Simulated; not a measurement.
Starting structure for N on the 1x1 (110) surface of zinc-blende GaAs (cut with top plane As + Ga), one in a 1x1 cell, started at the site 'hollow As'.

Host crystal: zinc-blende GaAs, with a band gap (PBE, scalar-relativistic without spin-orbit coupling).

```
CELL_PARAMETERS angstrom
      4.06279     0.00000     0.00000
      0.00000     5.74565     0.00000
      0.00000     0.00000    27.50000
ATOMIC_POSITIONS crystal
  As 0.00000 0.76212 0.34384
  Ga 0.50000 0.55290 0.36878
  As 0.50000 0.22684 0.42632
  Ga 0.00000 0.97491 0.42348
  As 0.00000 0.73504 0.50000
  Ga 0.50000 0.48141 0.50000
  As 0.50000 0.22684 0.57368
  Ga 0.00000 0.97492 0.57653
  As 0.00000 0.76211 0.65617
  Ga 0.50000 0.55290 0.63122
  N  0.00000 0.55290 0.71217
```

Computed with PBE (plane waves to 420 eV, PAW).

Set-up: 11 atoms, 8.6 Å thick at the start under the adsorbate (thin: gaps and levels are the slab's own); mesh 6x4x1; 0.01 eV smearing; dipole correction on; 4 atoms held, the rest relaxed; symmetry of the start imposed; spin-polarised, no spin-orbit, no U, no dispersion correction. Held atoms (counted from 1): 1, 2, 3, 4.

Problem. Which atoms move most when this structure relaxes, how far, and what energy is gained?

Solution. the energy falls by 2.18 eV; the adsorbate broke or entered a bond of the host. The run ends with a moment of 0.1 μB a cell, a value that depends on the mesh. At the end it is bonded to As + 2 Ga. In PBE it is, or lies within 0.03 eV of, the lowest of the starts that converged. Moves over a fifth of the largest (Å, atoms counted from 1):

```
atom    Δx     Δy     Δz
----  ----  -----  -----
N11   0.00  -0.27  -1.36
Ga10  0.00  -0.79   0.52
As9   0.00   0.38   0.18
```

Path of the relaxation:

| step | E − E_final (eV) |
|---|---|
| 1 | 2.176 |
| 3 | 1.666 |
| 4 | 1.367 |
| 6 | 0.588 |
| 8 | 0.158 |
| 10 | 0.025 |
| 12 | 0.006 |
| 15 | 0.000 |
